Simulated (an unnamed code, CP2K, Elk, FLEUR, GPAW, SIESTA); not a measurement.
## Code comparison for SrCl2 (P1, 3 atoms in the cell)

Self-consistent single point.

```xyz
3
Lattice="0.0000 3.4900 3.4900 3.4900 0.0000 3.4900 3.4900 3.4900 0.0000" Properties=species:S:1:pos:R:3 pbc="T T T"
Sr    -0.0228    -0.0011    -0.0406
Cl     1.7643     1.7074     1.7397
Cl     5.2385     5.2737     5.2809
```

Shared settings, as the unnamed code writes them: kpoints.mp_grid.grid = 4 4 4; scf.occupations.method = fermi_dirac; scf.occupations.width = 0.0037 Ry. Potentials and cutoffs stand in the table.

```
code                                                                                                                       model  pressure (GPa)  largest force (eV/Å)  gap on the mesh (eV)         cutoff
------  ------------------------------------------------------------------------------------------------------------------------  --------------  --------------------  --------------------  -------------
Elk                        LDA (PW92), all-electron FP-LAPW, Elk's shipped species files, APW+lo basis with extra local orbitals               –                     –                 4.857     rgkmax 7.5
SIESTA  LDA PW92, numerical atomic orbitals DZP, PseudoDojo LDA standard norm-conserving potentials (rewritten from UPF to PSML)           -1.79                 0.346                 4.695    grid 400 Ry
FLEUR                                               LDA (Perdew-Zunger), all-electron FLAPW (FLEUR), scalar-relativistic valence               –                 0.228                 4.890  Kmax 4 1/bohr
CP2K                                        LDA (Pade form), GPW, DZVP-MOLOPT-SR-GTH basis, GTH-PADE potentials (GTH_POTENTIALS)           -2.30                 0.250                 4.826    grid 500 Ry
GPAW                                                               LDA (Perdew-Wang 92), GPAW PAW datasets LDA (gpaw-data 1.0.1)           -2.79                 0.231                 4.861         550 eV
unnamed                                                                              LDA (PW92), default PAW files made with PBE           -2.79                 0.227                 4.859        default
```

Size of the force on each atom (eV/Å): Sizes of forces hide their directions.

```json
[
 {"code": "SIESTA", "Sr1": "0.346", "Cl2": "0.218", "Cl3": "0.331"},
 {"code": "FLEUR", "Sr1": "0.183", "Cl2": "0.162", "Cl3": "0.228"},
 {"code": "CP2K", "Sr1": "0.211", "Cl2": "0.174", "Cl3": "0.250"},
 {"code": "GPAW", "Sr1": "0.188", "Cl2": "0.163", "Cl3": "0.231"},
 {"code": "unnamed code", "Sr1": "0.181", "Cl2": "0.161", "Cl3": "0.227"}
]
```

A dash marks a value that a program does not give, or that is left out as unsure.

Gaps are read on the mesh.

The spread over the programs that give each value: pressure within 1.00 GPa; largest force within 0.119 eV/Å; gap on the mesh within 0.195 eV.

SIESTA and CP2K use small atom-centred bases, whose incompleteness enters pressures, forces and empty levels differently from a plane-wave cutoff. Elk and FLEUR treat all electrons, but the usual bases taken here (sphere radii, linearisation, local orbitals, empty states) were not tested for convergence, so the values are no reference for the others. The unnamed code's pressure is given at a fixed set of plane waves, as the other plane-wave codes print theirs. In the gap, SIESTA (by 0.165) lies more than 0.12 eV from the median of the plane-wave programs. In the force vectors, SIESTA (by 0.162) lies more than 0.08 eV/Å from the median of the plane-wave programs.

The starting cell has typed, rounded lattice constants, without a prior relaxation at this level. Its atoms were displaced at random from the sites of space group no. 225.

Left out of this page: ABINIT (with a known weakness of the program).

Keys are those of the unnamed code.
